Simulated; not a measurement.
System: antifluorite Na₂O. Method: PBE-D3(BJ) (plane waves, PAW).

Run with plane-wave cutoff 520 eV, 10×10×10 k mesh, Fermi–Dirac smearing 0.01 eV, scalar-relativistic PAW data made under PBE.

On both sides of the equilibrium volume: at 13.494 Å³/atom the pressure is 1.08 GPa and the direct gap at Γ 2.199 eV; at 14.045 Å³/atom they are -0.97 GPa and 2.038 eV. The fitted bulk modulus is 51.3 GPa.

Q: Work out the volume deformation potential of this gap and its pressure coefficient, in two ways.

A: a_V = dE_g/d ln V = (2.038 − 2.199)/ln(14.045/13.494) = -4.02 eV. Since dP = −B d ln V, dE_g/dP = −a_V/B = 78 meV/GPa. Straight from the pressures: (2.199 − 2.038)/(1.08 − (-0.97)) = 79 meV/GPa. At this level and over this range the gap at Γ widens under pressure.

The program is a code for electronic structure.
